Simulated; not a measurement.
Base system: PbSe in the rock salt structure (space group Fm-3m, No. 225; a = 6.102 Å).

Level of theory: PBEsol (PAW; 420 eV plane waves; spin-orbit coupling left out).

Before the change:

| Item | Value |
|---|---|
| Gap character | direct at L |
| Electron mass | 0.066 mₑ along k, 0.12 mₑ across (at L) |
| Pressure | 0.00 GPa |

Perturbation: every lattice vector is stretched by 1.50 %, atoms relaxed at fixed cell.

What happens to the gap character?

The gap character stays direct at L.

Predict the new electron mass.

The electron mass goes from 0.066 mₑ along k, 0.12 mₑ across (at L) to 0.12 mₑ (at L).

How does this affect the pressure?

The pressure goes from zero to -2.16 GPa.

With Pb present, leaving out spin-orbit coupling can change the band edges. The stretched cell is held at its imposed strain. Masses are band curvatures over ±0.01 Å⁻¹ around the edge. Along k means along the line from Γ to the band edge. Stability against distortions was not tested. PbSe is a narrow-gap semiconductor, so errors in the calculated gap carry over to the masses.
